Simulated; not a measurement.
## ST12-type Si (P4_32_12): strain tensor (xx, yy, zz, yz, xz, xy) = (−0.85, +1.63, −0.37, +0.22, +1.05, −1.71) %

Start from Si (space group P4_32_12, No. 96; a = 5.636 Å, c = 6.720 Å; the ST12 structure, best known as a metastable form of germanium). Axes: x, y, z lie along a, b, c of the conventional cell.

Now apply this change: strain tensor (xx, yy, zz, yz, xz, xy) = (−0.85, +1.63, −0.37, +0.22, +1.05, −1.71) %, atoms relaxed at fixed cell.

Computed with PBEsol (plane waves to 420 eV, PAW, no spin-orbit coupling). Γ-centred 5×5×4 mesh, Fermi–Dirac width 0.05 eV.

```csv
quantity,base,changed,shift
volume per atom,17.79 Å³,17.85 Å³,+0.06 Å³
energy relative to the base (free energy F),0 meV/atom,+7.9 meV/atom,+7.9 meV/atom
band gap (an upper bound: an edge found on the path is not a true extremum; both cells),1.03 eV,0.85 eV,-0.186 eV
"stress (xx, yy, zz, yz, xz, xy; compression positive)",–,"(1.26, -2.66, 0.16, -0.31, -1.35, 1.71) GPa",–
```

Final structure:

```xyz
12
Lattice="5.5882 -0.0961 0.0589 -0.0961 5.7279 0.0121 0.0702 0.0144 6.6955" Properties=species:S:1:pos:R:3 pbc="T T T"
Si     0.4989     0.4409     3.3617
Si     2.2545     3.2974     1.6988
Si     5.0403     5.1969     0.0656
Si     3.2964     2.3467     5.0596
Si     0.9491     2.1069     5.0046
Si     0.6554     3.8093     3.3613
Si     4.5946     3.5378     1.7099
Si     4.8874     1.8377     6.7540
Si     3.7635     0.6985     3.4020
Si     3.5086     4.7193     5.0755
Si     1.7835     4.9538     0.0553
Si     2.1063     0.9252     1.7032
```

Whether these cells are dynamically stable was not tested.

The program is a first-principles code.
